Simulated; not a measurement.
A geometry from early in the relaxation of Sn on the 1x1 (111) surface of fcc Pt, one in a 2x2 cell, started at the site 'hollow Pt-Pt-Pt over Pt at depth 4.6 Å'.

```
CELL_PARAMETERS angstrom
      5.61443     0.00000     0.00000
     -2.80721     4.86224     0.00000
      0.00000     0.00000    26.00000
ATOMIC_POSITIONS crystal
  Pt 0.16667 0.33333 0.36788
  Pt 0.16667 0.83333 0.36788
  Pt 0.66667 0.33333 0.36788
  Pt 0.66667 0.83333 0.36788
  Pt 0.33333 0.16667 0.45642
  Pt 0.33333 0.66667 0.45642
  Pt 0.83333 0.16667 0.45642
  Pt 0.83333 0.66667 0.45642
  Pt 0.99977 0.99988 0.54437
  Pt 0.00000 0.50000 0.54385
  Pt 0.50011 0.99988 0.54437
  Pt 0.50011 0.50023 0.54437
  Pt 0.16357 0.33643 0.63481
  Pt 0.16357 0.82715 0.63481
  Pt 0.67285 0.33643 0.63481
  Pt 0.66667 0.83333 0.63353
  Sn 0.33333 0.16667 0.71385
```

Set-up: 17 atoms, 6.9 Å thick at the start under the adsorbate (thin: gaps and levels are the slab's own); mesh 6x6x1; 0.1 eV smearing; dipole correction on; one frame; held to the start's symmetry, so lower structures may exist; no spin, no spin-orbit, no U, no dispersion correction.

Which of the free atoms feel forces over three tenths of the largest in PBE run with an electronic-structure code, and what are they? Held atoms (counted from 1): 1, 2, 3, 4, 5, 6, 7, 8.



```json
[
 {"atom": "Sn17", "Fx (eV/Å)": "0.00", "Fy": "0.00", "Fz": "0.49"},
 {"atom": "Pt13", "Fx (eV/Å)": "-0.14", "Fy": "0.08", "Fz": "-0.15"},
 {"atom": "Pt14", "Fx (eV/Å)": "0.00", "Fy": "-0.16", "Fz": "-0.15"},
 {"atom": "Pt15", "Fx (eV/Å)": "0.14", "Fy": "0.08", "Fz": "-0.15"}
]
```
